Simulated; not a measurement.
## Effect of isotropic strain +0.50 % on TiB2

Base system: TiB2 (space group P6/mmm, No. 191; a = 3.0174 Å, c = 3.1851 Å).

It is then changed as follows: the cell is scaled by 1.0050 in all directions; the atoms relax in the strained cell.

The values are results of PBEsol (PAW, scalar-relativistic without spin-orbit coupling), not measurements. Settings: 13×13×10 k-points, 0.05 eV Fermi–Dirac smearing.

| quantity | base | changed | shift |
|---|---|---|---|
| volume per atom | 8.37 Å³ | 8.50 Å³ | +0.13 Å³ |
| space group | P6/mmm (No. 191) | P6/mmm (No. 191) | – |
| energy relative to the base (free energy F) | 0 meV/atom | +1.6 meV/atom | +1.6 meV/atom |
| pressure (mean of the normal stresses, compression positive) | 0.0 GPa | -3.9 GPa | -3.9 GPa |
| band gap | zero | zero | – |

Final structure:

```
CELL_PARAMETERS angstrom
      3.03247     0.00000     0.00000
     -1.51623     2.62620     0.00000
      0.00000     0.00000     3.20100
ATOMIC_POSITIONS crystal
  Ti 0.00000 0.00000 0.00000
  B  0.66667 0.33333 0.50000
  B  0.33333 0.66667 0.50000
```

A case with no gap was solved on a k-mesh chosen for an insulator, which is coarse for it. No phonon test of stability was made. All final runs are without spin polarisation.
